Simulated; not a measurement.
```yaml
crystal:
  lattice:
    - [3.09558, 0.00000, 0.00000]
    - [-1.54779, 2.68085, 0.00000]
    - [0.00000, 0.00000, 25.86400]
  atoms:
    - { symbol: F, position: [0.66667, 0.33333, 0.38212] }
    - { symbol: Mg, position: [0.00000, 0.00000, 0.41873] }
    - { symbol: F, position: [0.33333, 0.66667, 0.45484] }
    - { symbol: F, position: [0.00000, 0.00000, 0.54516] }
    - { symbol: Mg, position: [0.33333, 0.66667, 0.58127] }
    - { symbol: F, position: [0.66667, 0.33333, 0.61788] }
```

Method: PBE+D3(BJ) (plane waves to 420 eV, PAW). No spin–orbit coupling; PBE gaps are too small against experiment. Its k-point mesh 12×12×1, Fermi–Dirac width 0.01 eV. A dipole correction is on.

### Question
Name the layers and their stacking, and give its binding and gap.

### Answer
2 layers of MgF2-1T, started at parallel, shifted by (1/3,2/3) (facing atoms over hollows or bridges).
- step of the vacuum level across the stack (top less bottom): 0.00 eV
- interaction energy of the frozen layers: -17.1 meV/Å²
- bonding between the layers: van der Waals; without the dispersion term the layers don't bind at this spacing
- interaction energy without the D3 term at this geometry: +0.9 meV/Å²
- PBE gap over the mesh and listed points off it: 7.21 eV, indirect (lowest direct gap 7.29 eV)
- valence and conduction edges under the vacuum level of the lower face: 9.68 and 2.47 eV
